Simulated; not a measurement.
Cubic perovskite PbTiO₃ (cubic high-temperature phase) was calculated with RPBE (PAW).

Numerical settings: plane-wave cutoff 520 eV, 8×8×8 k mesh, Fermi–Dirac smearing 0.01 eV, no spin polarisation, scalar-relativistic PAW data made under PBE.

Cell (relaxed at this level):

```cif
data_O3PbTi
_chemical_formula_sum 'Ti1 Pb1 O3'
_space_group_name_H-M_alt 'Pm-3m'
_space_group_IT_number 221
_space_group_name_Hall '-P 4 2 3'
_cell_length_a 4.00022
_cell_length_b 4.00022
_cell_length_c 4.00022
_cell_angle_alpha 90.000
_cell_angle_beta 90.000
_cell_angle_gamma 90.000
loop_
_atom_site_label
_atom_site_type_symbol
_atom_site_symmetry_multiplicity
_atom_site_Wyckoff_symbol
_atom_site_fract_x
_atom_site_fract_y
_atom_site_fract_z
_atom_site_occupancy
Ti1 Ti 1 b 0.50000 0.50000 0.50000 1
Pb1 Pb 1 a 0.00000 0.00000 0.00000 1
O1 O 3 c 0.00000 0.50000 0.50000 1
```

**Question.** Predict the bulk modulus, smallest direct gap on the k points sampled, band gap, pressure derivative B′ of the bulk modulus and Γ–Γ gap.

**Answer.** 
bulk modulus: 159 GPa
smallest direct gap on the k points sampled: 1.72 eV
band gap: 1.71 eV
pressure derivative B′ of the bulk modulus: 4.5
Γ–Γ gap: 2.58 eV

Note: the relaxation could not lower the start's symmetry, so the cell can be a saddle point above a distorted one.

Spin–orbit coupling is not included; with these elements it can move the gap by several tenths of an eV or more.

Static lattice: no zero-point or thermal effects.
